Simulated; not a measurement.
Starting structure for a constructed model of the (111) surface of silicon, (√3x√3)R30° Bi adatom at H3 (bottom of the slab: 3 F on 3 bottom sites).

```xyz
28
Lattice="5.8018 3.3497 0.0000 -5.8018 3.3497 0.0000 0.0000 0.0000 29.5000" Properties=species:S:1:pos:R:3 pbc="T T T"
Si     0.0000     0.0000     9.7082
Si    -1.9339     3.3497     9.7082
Si     1.9339     3.3497     9.7082
Si    -3.8679     2.2331    10.4977
Si     0.0000     2.2331    10.4977
Si     3.8679     2.2331    10.4977
Si    -3.8679     2.2331    12.8663
Si     0.0000     2.2331    12.8663
Si     3.8679     2.2331    12.8663
Si    -1.9339     1.1166    13.6558
Si     1.9339     1.1166    13.6558
Si     0.0000     4.4662    13.6558
Si    -1.9339     1.1166    16.0244
Si     1.9339     1.1166    16.0244
Si     0.0000     4.4662    16.0244
Si     0.0000     0.0000    16.8139
Si    -1.9339     3.3497    16.8139
Si     1.9339     3.3497    16.8139
Si     0.0000     0.0000    19.1825
Si    -1.9339     3.3497    19.1825
Si     1.9339     3.3497    19.1825
Si    -3.8679     2.2331    19.9720
Si     0.0000     2.2331    19.9720
Si     3.8679     2.2331    19.9720
F      0.0000     0.0000     8.0282
F     -1.9339     3.3497     8.0282
F      1.9339     3.3497     8.0282
Bi    -1.9339     1.1166    21.4718
```

All values below come from PBE (plane waves to 420 eV, PAW).

Slab: 28 atoms, 13.4 Å thick at the start with caps and adatoms (thin: gaps and levels are the slab's own); k 5x5x1, smearing 0.025 eV, dipole-corrected; 6 atoms held, the rest relaxed; symmetry of the start imposed; no spin, no spin-orbit, no U. Held atoms (counted from 1): 1, 2, 3, 4, 5, 6.

Q: Which atoms move most when this structure relaxes, how far, and what energy is gained?

A: the energy falls by 1.14 eV. In PBE it lies 0.16 eV a 1x1 cell over the lowest computed structure of the same composition ((√3x√3)R30° Bi adatom at T4). Moves over a fifth of the largest (Å, atoms counted from 1):

```csv
atom,Δx,Δy,Δz
Bi28,0.00,0.00,0.53
Si22,0.13,-0.08,0.02
Si23,-0.13,-0.08,0.02
Si24,0.00,0.15,0.02
```

Path of the relaxation:

```tsv
step	E − E_final (eV)	largest force component (eV/Å)
1	1.144	2.697
2	0.515	1.795
3	0.085	0.430
4	0.006	0.088
5	0.001	0.072
6	0.000	0.044
7	0.000	0.007
8	0.000	0.007
```
